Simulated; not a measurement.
Functionals compared on the (010) surface of monoclinic HfO2 in its 1x1 cell (cut with top plane Hf, bottom plane Hf), outermost plane spacing 0.67 Å in the ideal cut, in the program (plane waves, PAW). The structure was relaxed with PBE; the other rows are single points on it, each with its references at the same level. Cutoff 420 eV (500 eV for r2SCAN). Ionisation potential less electron affinity is the bulk band gap; PBE's edges come from a band calculation, the others move with the bulk's levels on the slab's mesh.

Model: 30-atom slab, Hf10O20, 12.6 Å thick at the start, 5x5x1 mesh, Fermi-Dirac 0.025 eV, dipole correction, all atoms relaxed; symmetry of the start imposed; no spin, no spin-orbit, no U. These notes are the PBE run's.

```
functional  surface energy (J/m²)  ionisation potential (eV)  electron affinity (eV)  gap of the slab on its k-mesh (eV)  highest filled level below the top vacuum level (eV)         rough cost of the single point
----------  ---------------------  -------------------------  ----------------------  ----------------------------------  ----------------------------------------------------  -------------------------------------
PBE                          2.39                       3.55                   -0.49                                1.80                                                  3.68                                      –
LDA                             …                          …                       …                                   …                                                     …  about 8 core-minutes (a rough figure)
PBEsol                       2.57                       3.58                   -0.35                                1.92                                                  3.71                 roughly 7 core-minutes
RPBE                         2.16                       3.40                   -0.73                                1.70                                                  3.52  about 8 core-minutes (a rough figure)
r2SCAN                       2.75                       3.67                   -0.87                                2.28                                                  3.80           very roughly 12 core-minutes
```

What belongs in the gaps?


- LDA, surface energy (J/m²): 2.78
- LDA, ionisation potential (eV): 3.92
- LDA, electron affinity (eV): 0.07
- LDA, gap of the slab on its k-mesh (eV): 1.90
- LDA, highest filled level below the top vacuum level (eV): 4.05

The program is a first-principles code.
